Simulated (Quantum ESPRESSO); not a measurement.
## A self-consistent single point of Cs₃Sb (Fm-3m, 4 atoms in the cell) with Quantum ESPRESSO

Method of the run: LDA (PW92), PseudoDojo standard norm-conserving (LDA) pseudopotentials (plane waves; Quantum ESPRESSO).

Input:

```fortran
&control
  calculation = 'scf'
  outdir = './out'
  pseudo_dir = './'
  verbosity = 'high'
  tprnfor = .true.
  tstress = .true.
/
&system
  ibrav = 2
  celldm(1) = 17.3842180095
  nat = 4
  ntyp = 2
  ecutwfc = 85
  occupations = 'smearing'
  smearing = 'fermi-dirac'
  degauss = 0.00147
/
&electrons
  conv_thr = 1.0d-10
/
ATOMIC_SPECIES
Cs   132.9055  Cs.upf
Sb   121.7600  Sb.upf
ATOMIC_POSITIONS angstrom
Cs   -6.8994990000    6.8994990000    6.8994990000
Cs   -2.2998330000    2.2998330000    2.2998330000
Cs   -4.5996660000    4.5996660000    4.5996660000
Sb    0.0000000000    0.0000000000    0.0000000000
K_POINTS automatic
2 2 2  0 0 0
```

Log, with long lists cut:

```
     G-vector sticks info
     --------------------
     sticks:   dense  smooth     PW     G-vecs:    dense   smooth      PW
     Sum        3547    3547    955               138863   138863   19579

     bravais-lattice index     =            2
     lattice parameter (alat)  =      17.3842  a.u.
     unit-cell volume          =    1313.4256 (a.u.)^3
     number of atoms/cell      =            4
     number of atomic types    =            2
     number of electrons       =        42.00
     number of Kohn-Sham states=           25
     kinetic-energy cutoff     =      85.0000  Ry
     charge density cutoff     =     340.0000  Ry
     scf convergence threshold =      1.0E-10
     mixing beta               =       0.7000
     number of iterations used =            8  plain     mixing
     Exchange-correlation= SLA  PW   NOGX NOGC
                           (   1   4   0   0   0   0   0)

     crystal axes: (cart. coord. in units of alat)
               a(1) = (  -0.500000   0.000000   0.500000 )
               a(2) = (   0.000000   0.500000   0.500000 )
               a(3) = (  -0.500000   0.500000   0.000000 )

     reciprocal axes: (cart. coord. in units 2 pi/alat)
               b(1) = ( -1.000000 -1.000000  1.000000 )
               b(2) = (  1.000000  1.000000  1.000000 )
               b(3) = ( -1.000000  1.000000 -1.000000 )

     ./Cs.upf
     Pseudo is Norm-conserving + core correction, Zval =  9.0
     Using radial grid of 2328 points,  8 beta functions with:

     ./Sb.upf
     Pseudo is Norm-conserving + core correction, Zval = 15.0
     Using radial grid of 1418 points,  6 beta functions with:

     atomic species   valence    mass     pseudopotential
     Cs                9.00   132.90550     Cs( 1.00)
     Sb               15.00   121.76000     Sb( 1.00)

     48 Sym. Ops., with inversion, found

     point group O_h (m-3m)
     there are 10 classes
   Cartesian axes

     site n.     atom                  positions (alat units)
         1        Cs     tau(   1) = (  -0.7500000   0.7500000   0.7500000  )
         2        Cs     tau(   2) = (  -0.2500000   0.2500000   0.2500000  )
         3        Cs     tau(   3) = (  -0.5000000   0.5000000   0.5000000  )
         4        Sb     tau(   4) = (   0.0000000   0.0000000   0.0000000  )

   Crystallographic axes

     site n.     atom                  positions (cryst. coord.)
         1        Cs     tau(   1) = (  0.7500000  0.7500000  0.7500000  )
         2        Cs     tau(   2) = (  0.2500000  0.2500000  0.2500000  )
         3        Cs     tau(   3) = (  0.5000000  0.5000000  0.5000000  )
         4        Sb     tau(   4) = (  0.0000000  0.0000000  0.0000000  )

     number of k points=     3  Fermi-Dirac smearing, width (Ry)=  0.0015
                       cart. coord. in units 2pi/alat
        k(    1) = (   0.0000000   0.0000000   0.0000000), wk =   0.2500000
        k(    2) = (   0.5000000  -0.5000000   0.5000000), wk =   1.0000000
        k(    3) = (   0.0000000  -1.0000000   0.0000000), wk =   0.7500000

     Dense  grid:   138863 G-vectors     FFT dimensions: (  75,  75,  75)

     Initial potential from superposition of free atoms

     starting charge      41.9067, renormalised to      42.0000

     Self-consistent Calculation

     iteration #  1     ecut=    85.00 Ry     beta= 0.70
     Davidson diagonalization with overlap

---- Real-time Memory Report at c_bands before calling an iterative solver
           155 MiB given to the printing process from OS
           129 MiB allocation reported by mallinfo(arena+hblkhd)
------------------
     ethr =  1.00E-02,  avg # of iterations =  4.3

     Threshold (ethr) on eigenvalues was too large:
     Diagonalizing with lowered threshold

     Davidson diagonalization with overlap

---- Real-time Memory Report at c_bands before calling an iterative solver
           182 MiB given to the printing process from OS
           150 MiB allocation reported by mallinfo(arena+hblkhd)
------------------
     ethr =  8.68E-04,  avg # of iterations =  1.3

     total energy              =    -321.99814643 Ry
     estimated scf accuracy    <       0.34000655 Ry

     iteration #  2     ecut=    85.00 Ry     beta= 0.70
     Davidson diagonalization with overlap

---- Real-time Memory Report at c_bands before calling an iterative solver
           194 MiB given to the printing process from OS
           172 MiB allocation reported by mallinfo(arena+hblkhd)
------------------
     ethr =  8.10E-04,  avg # of iterations =  4.3

     total energy              =    -321.98458866 Ry
     estimated scf accuracy    <       0.67264877 Ry

     iteration #  3     ecut=    85.00 Ry     beta= 0.70
     Davidson diagonalization with overlap

---- Real-time Memory Report at c_bands before calling an iterative solver
           198 MiB given to the printing process from OS
           176 MiB allocation reported by mallinfo(arena+hblkhd)
------------------
     ethr =  8.10E-04,  avg # of iterations =  3.0

     total energy              =    -322.15301327 Ry
     estimated scf accuracy    <       0.01379752 Ry

   [... 7 blocks of this kind left out ...]

     iteration # 11     ecut=    85.00 Ry     beta= 0.70
     Davidson diagonalization with overlap

---- Real-time Memory Report at c_bands before calling an iterative solver
           228 MiB given to the printing process from OS
           206 MiB allocation reported by mallinfo(arena+hblkhd)
------------------
     ethr =  6.81E-12,  avg # of iterations =  5.0

     total energy              =    -322.15301496 Ry
     estimated scf accuracy    <          9.3E-10 Ry

     iteration # 12     ecut=    85.00 Ry     beta= 0.70
     Davidson diagonalization with overlap

---- Real-time Memory Report at c_bands before calling an iterative solver
           228 MiB given to the printing process from OS
           206 MiB allocation reported by mallinfo(arena+hblkhd)
------------------
     ethr =  2.20E-12,  avg # of iterations =  4.0

     End of self-consistent calculation

          k = 0.0000 0.0000 0.0000 ( 17261 PWs)   bands (ev):

   -20.8997 -20.8997 -20.8997 -20.8960 -20.8960 -17.5942 -16.6418 -16.6008
    -4.4648  -4.4648  -4.4648  -3.6115  -3.6115  -3.6115  -3.1860  -3.1860
    -3.1860  -1.2681   5.6287   5.6287   5.6287   6.4744   7.0390   7.0390
     9.0517

     occupation numbers
     1.0000   1.0000   1.0000   1.0000   1.0000   1.0000   1.0000   1.0000
     1.0000   1.0000   1.0000   1.0000   1.0000   1.0000   1.0000   1.0000
     1.0000   1.0000   1.0000   1.0000   1.0000   0.0001   0.0000   0.0000
     0.0000

          k = 0.5000-0.5000 0.5000 ( 17316 PWs)   bands (ev):

   -20.8997 -20.8997 -20.8997 -20.8960 -20.8960 -17.5802 -16.6331 -16.6267
    -4.5376  -4.5376  -4.5192  -3.4840  -3.4840  -3.4805  -3.3744  -3.2351
    -3.2351  -1.0321   5.1793   5.5551   5.5551   8.1292   8.4514   8.4515
     8.7364

     occupation numbers
     1.0000   1.0000   1.0000   1.0000   1.0000   1.0000   1.0000   1.0000
     1.0000   1.0000   1.0000   1.0000   1.0000   1.0000   1.0000   1.0000
     1.0000   1.0000   1.0000   1.0000   1.0000   0.0000   0.0000   0.0000
     0.0000

          k = 0.0000-1.0000 0.0000 ( 17446 PWs)   bands (ev):

   -20.8998 -20.8997 -20.8997 -20.8960 -20.8960 -17.5756 -16.6439 -16.6213
    -4.6397  -4.6397  -4.3601  -3.8074  -3.3117  -3.3117  -3.2768  -3.2768
    -3.2327  -1.0117   5.1668   6.0449   6.0449   6.9838   7.2879   8.3993
     8.5438

     occupation numbers
     1.0000   1.0000   1.0000   1.0000   1.0000   1.0000   1.0000   1.0000
     1.0000   1.0000   1.0000   1.0000   1.0000   1.0000   1.0000   1.0000
     1.0000   1.0000   1.0000   1.0000   1.0000   0.0000   0.0000   0.0000
     0.0000

     the Fermi energy is     6.2776 ev

!    total energy              =    -322.15301496 Ry
     estimated scf accuracy    <          5.2E-11 Ry
     smearing contrib. (-TS)   =      -0.00000046 Ry
     internal energy E=F+TS    =    -322.15301450 Ry

     The total energy is F=E-TS. E is the sum of the following terms:
     one-electron contribution =    -121.95958035 Ry
     hartree contribution      =      76.06467675 Ry
     xc contribution           =     -85.89276151 Ry
     ewald contribution        =    -190.36534938 Ry

     convergence has been achieved in  12 iterations

     Forces acting on atoms (cartesian axes, Ry/au):

     atom    1 type  1   force =    -0.00000000   -0.00000000    0.00000000
   [... zero for the other atoms too ...]

     Total force =     0.000000     Total SCF correction =     0.000000

          total   stress  (Ry/bohr**3)                   (kbar)     P=      -13.04
  -0.00008864   0.00000000  -0.00000000          -13.04        0.00       -0.00
   0.00000000  -0.00008864  -0.00000000            0.00      -13.04       -0.00
  -0.00000000   0.00000000  -0.00008864           -0.00        0.00      -13.04

   JOB DONE.
```

The run converged in 12 iterations.

The starting cell comes from a database of computed structures (which also holds hypothetical and non-ambient phases and stackings), without a prior relaxation at this level. Its lattice was rescaled by up to half a per cent.

Cost on one core of a shared machine: roughly 60 s.
